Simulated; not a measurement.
Consider the following.

Host crystal: beta Ga2O3, with a band gap (PBE, scalar-relativistic without spin-orbit coupling).

End structure of CH4 on the 1x1 (100) surface of beta Ga2O3 (cut with top plane Ga + 2 O), one in a 2x1 cell, started at the site 'hollow Ga-O-O over Ga at depth 3.2 Å':

```yaml
crystal:
  lattice:
    - [6.16684, 0.00000, 0.00000]
    - [0.00000, 5.87726, 0.00000]
    - [0.00000, 0.00000, 29.50000]
  atoms:
    - { symbol: O, position: [0.25000, 0.71473, 0.32740] }
    - { symbol: O, position: [0.75000, 0.71473, 0.32740] }
    - { symbol: O, position: [0.25000, 0.28361, 0.32800] }
    - { symbol: O, position: [0.75000, 0.28361, 0.32800] }
    - { symbol: Ga, position: [0.00000, 0.49961, 0.33711] }
    - { symbol: Ga, position: [0.50000, 0.49961, 0.33711] }
    - { symbol: Ga, position: [0.25000, 0.99844, 0.35756] }
    - { symbol: Ga, position: [0.75000, 0.99844, 0.35756] }
    - { symbol: O, position: [0.00000, 0.99641, 0.39383] }
    - { symbol: O, position: [0.50000, 0.99641, 0.39383] }
    - { symbol: O, position: [0.00000, 0.50340, 0.40229] }
    - { symbol: O, position: [0.50000, 0.50340, 0.40229] }
    - { symbol: Ga, position: [0.25000, 0.49755, 0.43713] }
    - { symbol: Ga, position: [0.75000, 0.49755, 0.43713] }
    - { symbol: Ga, position: [0.00000, 0.01015, 0.46104] }
    - { symbol: Ga, position: [0.50000, 0.01015, 0.46104] }
    - { symbol: O, position: [0.25000, 0.21809, 0.46594] }
    - { symbol: O, position: [0.75000, 0.21809, 0.46594] }
    - { symbol: O, position: [0.25000, 0.77578, 0.46860] }
    - { symbol: O, position: [0.75000, 0.77578, 0.46860] }
    - { symbol: O, position: [0.00012, 0.97550, 0.53059] }
    - { symbol: O, position: [0.49993, 0.97550, 0.53056] }
    - { symbol: O, position: [0.00012, 0.53361, 0.53256] }
    - { symbol: O, position: [0.49992, 0.53353, 0.53249] }
    - { symbol: Ga, position: [0.25007, 0.74101, 0.53780] }
    - { symbol: Ga, position: [0.74998, 0.74090, 0.53778] }
    - { symbol: Ga, position: [0.00034, 0.25472, 0.56121] }
    - { symbol: Ga, position: [0.49973, 0.25475, 0.56117] }
    - { symbol: O, position: [0.25010, 0.24913, 0.59599] }
    - { symbol: O, position: [0.74997, 0.24910, 0.59575] }
    - { symbol: O, position: [0.25020, 0.75538, 0.60441] }
    - { symbol: O, position: [0.74979, 0.75535, 0.60434] }
    - { symbol: Ga, position: [0.99989, 0.75358, 0.64030] }
    - { symbol: Ga, position: [0.50009, 0.75356, 0.64046] }
    - { symbol: Ga, position: [0.25014, 0.25246, 0.66096] }
    - { symbol: Ga, position: [0.75004, 0.25255, 0.66052] }
    - { symbol: O, position: [0.99967, 0.46861, 0.66971] }
    - { symbol: O, position: [0.50039, 0.46843, 0.66980] }
    - { symbol: O, position: [0.99963, 0.03723, 0.67026] }
    - { symbol: O, position: [0.50043, 0.03733, 0.67037] }
    - { symbol: C, position: [0.22618, 0.25053, 0.77309] }
    - { symbol: H, position: [0.39508, 0.23519, 0.76188] }
    - { symbol: H, position: [0.15431, 0.40597, 0.75909] }
    - { symbol: H, position: [0.13369, 0.10200, 0.76162] }
    - { symbol: H, position: [0.22216, 0.25908, 0.81019] }
```

Slab: 45 atoms, 10.2 Å thick at the start under the adsorbate (thin: gaps and levels are the slab's own); k 3x4x1, smearing 0.01 eV, dipole-corrected; 20 atoms held, the rest relaxed; no symmetry held; no spin, no spin-orbit, no U. At the end no host atom lies within bonding distance. In D3-corrected PBE it is, or lies within 0.03 eV of, the lowest of the starts that converged.

A negative adsorption energy means that the adsorbate is more stable on the surface than in its reference.

Task: What is the computed change of the step from the bottom to the top vacuum level, against the clean slab (PBE with D3(BJ) dispersion)?

Result: -0.19 eV

Task: Give the adsorption energy against CH4(g) at the level PBE with D3(BJ) dispersion.

Result: -16 kJ/mol
